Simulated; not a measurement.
Start from BN in the h-BN type structure (space group P6_3/mmc, No. 194; a = 2.501 Å, c = 6.526 Å; layered, stacked along the Cartesian z axis). Axes: x lies along a and z along c of the hexagonal cell.

The values are results of r2SCAN+rVV10, PAW, 500 eV (scalar-relativistic without spin-orbit coupling), not measurements.

Strains are applied to the cell and any free atomic positions relax; under biaxial strain the out-of-plane vector relaxes too.

One change was made to it. Results:

The pressure (mean of the normal stresses, compression positive) goes from zero to 41.13 GPa; the volume per atom drops by 0.76 Å³ (8.83 Å³ → 8.07 Å³).

Q: Which of these changes matches the shifts?
A. uniaxial strain ε_xx = +2.85 %
B. isotropic strain +3.98 %
C. biaxial strain −3.02 %, plane normal [001], relaxed out of plane
D. biaxial strain −4.40 %, plane normal [001], relaxed out of plane
E. biaxial strain +2.40 %, plane normal [001], relaxed out of plane

A: D, biaxial strain −4.40 %, plane normal [001], relaxed out of plane. For comparison, the pressure in the other runs: biaxial strain +2.40 %, plane normal [001], relaxed out of plane gives -16.14 GPa; biaxial strain −3.02 %, plane normal [001], relaxed out of plane gives 26.36 GPa; isotropic strain +3.98 % gives -24.28 GPa; uniaxial strain ε_xx = +2.85 % gives -9.91 GPa.

Stability against distortions was not tested.
